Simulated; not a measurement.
Consider a 24-atom cell of (Zr,La,Nb)OO started in the polar orthorhombic (Pca2_1) structure, site fractions Zr 0.750, La 0.125, Nb 0.125, short-range order -0.15 among the nearest mixed sites of the first mixed sublattice (0 is random, a negative value favours unlike neighbours), space group P1 at the end. Its start:

```
CELL_PARAMETERS angstrom
     -0.02301     5.15220     5.19123
      0.00369    -5.20662     5.24537
      5.40228    -5.19330     0.01705
ATOMIC_POSITIONS crystal
  Zr 0.26439 0.97967 0.02610
  La 0.73975 0.48647 0.00892
  Zr 0.21618 0.51610 0.96939
  Zr 0.72439 0.01964 0.97462
  Nb 0.73359 0.99904 0.46590
  Zr 0.24247 0.50661 0.46623
  Zr 0.75021 0.49886 0.52031
  Zr 0.25319 0.99750 0.53749
  O  0.42782 0.94672 0.39319
  O  0.91747 0.49981 0.37352
  O  0.27020 0.64315 0.66559
  O  0.73979 0.14648 0.61746
  O  0.51643 0.29330 0.14379
  O  0.04519 0.84511 0.13570
  O  0.07495 0.28910 0.87637
  O  0.57722 0.83546 0.85439
  O  0.84626 0.66296 0.70486
  O  0.32091 0.16361 0.72943
  O  0.89650 0.07122 0.29272
  O  0.39851 0.59614 0.25560
  O  0.11297 0.87580 0.76988
  O  0.61235 0.36276 0.74437
  O  0.62052 0.86989 0.22340
  O  0.15072 0.34659 0.25076
```

Levels used, each named beside its values: PBE (plane waves to 420 eV, PAW); HSE06 (plane waves to 420 eV, PAW). Geometries and values that name no level are of the first. No spin–orbit coupling; the runs are not spin-polarised; PBE gaps are too small against experiment. Its k-point mesh 4×4×4, Fermi–Dirac width 0.01 eV. HSE06 ran on meshes of its own (3×3×3); its edges and gaps are taken over the mesh and over extra points off it, mostly where PBE has its edges.

Problem. Predict the alloy's volume, bond lengths and gap.

Solution. 
- volume per atom = 12.36 Å³
- O–Zr bonds (within 1.22 times the sum of covalent radii) = 2.247 Å on average, from 1.997 to 2.895 (44)
- La–O bonds (within 1.22 times the sum of covalent radii) = 2.501 Å on average, from 2.324 to 2.667 (8)
- Nb–O bonds (within 1.22 times the sum of covalent radii) = 2.030 Å on average, from 1.854 to 2.255 (6)
- check of the structure type = not passed: over a tenth of the atoms count other neighbours than the ideal type within 1.2 times their shortest bond (scaled by covalent radii), so no mixing enthalpy is given
- PBE gap over the mesh and listed points off it = 3.28 eV
- HSE06 gap (3×3×3 mesh) = 4.76 eV
